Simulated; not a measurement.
```cif
data_Ag3O6Rh3
_chemical_formula_sum 'Ag3 Rh3 O6'
_space_group_name_H-M_alt 'R-3m :H'
_space_group_IT_number 166
_space_group_name_Hall '-R 3 2"'
_cell_length_a 3.05349
_cell_length_b 3.05349
_cell_length_c 18.57583
_cell_angle_alpha 90.000
_cell_angle_beta 90.000
_cell_angle_gamma 120.000
loop_
_atom_site_label
_atom_site_type_symbol
_atom_site_symmetry_multiplicity
_atom_site_Wyckoff_symbol
_atom_site_fract_x
_atom_site_fract_y
_atom_site_fract_z
_atom_site_occupancy
Ag1 Ag 3 a 0.00000 0.00000 0.00000 1
Rh1 Rh 3 b 0.00000 0.00000 0.50000 1
O1 O 6 c 0.00000 0.00000 0.11277 1
```
(The calculation used a cell of 4 atoms; values per cell refer to that cell.)

Levels: band masses from PBEsol, rigid bands; dielectric response from LDA.

### Question
Estimate the Fröhlich constant and the polar-limited mobility of electrons at 300 K.

### Answer
electrons: mass 0.44 mₑ, α = 0.069, about 3300 cm²/(V·s) by the iterated Boltzmann equation for weak coupling (ε∞ 13.9, static ε 15.5, LO 66 meV).

Model: isotropic Fröhlich coupling of one parabolic band to one effective longitudinal optical (LO) phonon, from the dielectric constants and phonon modes at the zone centre, chosen so that α equals the sum over the polar modes. Acoustic, nonpolar, intervalley and impurity scattering are left out, and they lower the mobility further; with several valleys or bands the averaged mass is a rough stand-in. Semilocal functionals tend to overestimate ε∞, which makes α low and the mobility high.

Computed structure with no diffraction record at hand here (it may be known, metastable or hypothetical): RhAgO2 (R-3m).
